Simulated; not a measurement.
Input and output of a self-consistent single point for Hf2HC (R-3m, 4 atoms in the cell) (unnamed code).

Computed with PBEsol, PAW files made with PBE (plane waves; the unnamed code).

The change in words: lattice scaled by 0.98. Reference geometry:
```
CELL_PARAMETERS angstrom
      1.67971     0.96978     5.28561
     -1.67971     0.96978     5.28561
      0.00000    -1.93956     5.28561
ATOMIC_POSITIONS crystal
  Hf 0.75545 0.75545 0.75545
  Hf 0.24455 0.24455 0.24455
  H  0.00000 0.00000 0.00000
  C  0.50000 0.50000 0.50000
```

Reference input (self-consistent single point, DFT, PBEsol, plane waves, PAW files made with PBE): basis.ecutwfc = 420 eV; kpoints.mp_grid.grid = 11 11 11; hamiltonian.xc = pbesol; hamiltonian.pseudopotentials = {kind: paw} (an earlier, softer set of the program's PAW files); scf.occupations.method = gaussian; scf.occupations.width = 0.272 eV. This run's input differs from it in these lines:

Unnamed-code input:
```diff
@@ -2,10 +2,10 @@
   lattice:
-    - [1.679710, 0.969781, 5.285606]
-    - [-1.679710, 0.969781, 5.285606]
-    - [0.000000, -1.939562, 5.285606]
+    - [1.646116, 0.950385, 5.179894]
+    - [-1.646116, 0.950385, 5.179894]
+    - [0.000000, -1.900771, 5.179894]
   atoms:
-    - { symbol: Hf, position_ang: [0.000000, 0.000000, 11.978986] }
-    - { symbol: Hf, position_ang: [-0.000000, -0.000000, 3.877832] }
+    - { symbol: Hf, position_ang: [-0.000000, -0.000001, 11.739406] }
+    - { symbol: Hf, position_ang: [0.000000, -0.000000, 3.800276] }
     - { symbol: H, position_ang: [0.000000, 0.000000, 0.000000] }
-    - { symbol: C, position_ang: [0.000000, 0.000000, 7.928409] }
+    - { symbol: C, position_ang: [0.000000, -0.000000, 7.769841] }
 basis:
```

Output (repeated stretches shortened):

```
SCF iter   1: F=—  HF=-31463.970243 eV  |F-HF|=—  |Δ(HF+E_count)|=         —  Δρ=7.64e-2  dr2=4.47e0  ethr=3.10e-3  ⟨swp⟩=4.5  Hψ=16208  notcnv=0  defer=1
all-band conjugate gradients solve this SCF's bands
preconditioner: auto → Kerker (q_TF=auto, 2.802 Å⁻¹)
SCF iter   2: F=—  HF=-31463.086769 eV  |F-HF|=—  |Δ(HF+E_count)|=   8.83e-1  Δρ=3.29e-2  dr2=8.42e-1  ethr=3.10e-3  ⟨swp⟩=3.3  Hψ=10278  notcnv=0  defer=186
   [... lines left out ...]
SCF iter   6: F=—  HF=-31462.858599 eV  |F-HF|=—  |Δ(HF+E_count)|=   1.16e-3  Δρ=4.59e-4  dr2=2.40e-4  ethr=5.02e-6  ⟨swp⟩=2.0  Hψ=7970  notcnv=0  defer=178
SCF iter   7: F=—  HF=-31462.858568 eV  |F-HF|=—  |Δ(HF+E_count)|=   3.05e-5  Δρ=1.43e-4  dr2=2.36e-5  ethr=4.22e-7  ⟨swp⟩=2.2  Hψ=9340  notcnv=0  defer=178
SCF iter   8: F=—  HF=-31462.858558 eV  |F-HF|=—  |Δ(HF+E_count)|=   9.78e-6  Δρ=3.04e-5  dr2=3.46e-7  ethr=4.14e-8  ⟨swp⟩=2.3  Hψ=6939  notcnv=0  defer=178
SCF iter   9: F=-31462.858559 eV  HF=-31462.858559 eV  |F-HF|=2.85e-8  |Δ(HF+E_count)|=   7.77e-8  Δρ=9.54e-6  dr2=3.23e-8  ethr=1.75e-10  ⟨swp⟩=14.0  Hψ=33461  notcnv=0
SCF 1 converged in 9 iterations: F = -31462.858559 eV  dr2 = 3.23e-8
Free energy (F): -31462.858559 eV
Internal energy: -31462.788486 eV  (E = F + TS)
E sigma→0 (E₀):  -31462.823522 eV
Entropy (-TS):   -0.070073 eV (-17.518 meV/atom)
Fermi energy:    18.366393 eV
--- Forces (eV/Å), atoms counted from 1 ---
  atom   1  Hf     0.00000000    -0.00000000     0.01128677
  atom   2  Hf    -0.00000000     0.00000000    -0.01128677
  atom   3  H      0.00000000     0.00000000    -0.00000000
  atom   4  C     -0.00000000     0.00000000     0.00000000
--- Stress (GPa, compression-positive) ---
       -3.059291       0.000000       0.000000
        0.000000      -3.059291      -0.000000
        0.000000      -0.000000      -2.198533
  P = ⅓ Tr σ = -2.7724 GPa (-27.724 kbar)
  The stress holds the Pulay correction. Without it, at fixed plane waves, as pw.x and ABINIT print it: P = -2.9193 GPa
```

The run converged in 9 iterations. Against the reference run the free energy drops by 38.3 meV/atom, the pressure goes from -12.85 to -2.77 GPa and the largest force goes from 0.546 to 0.011 eV/Å.

The starting cell comes from a database of computed structures (which also holds hypothetical and non-ambient phases and stackings), without a prior relaxation at this level. Its lattice was rescaled by a random factor within 2.5 % of one. For this run, on top of that: lattice scaled by 0.98. The unnamed code's pressure includes its estimate of the finite-basis (Pulay) stress.
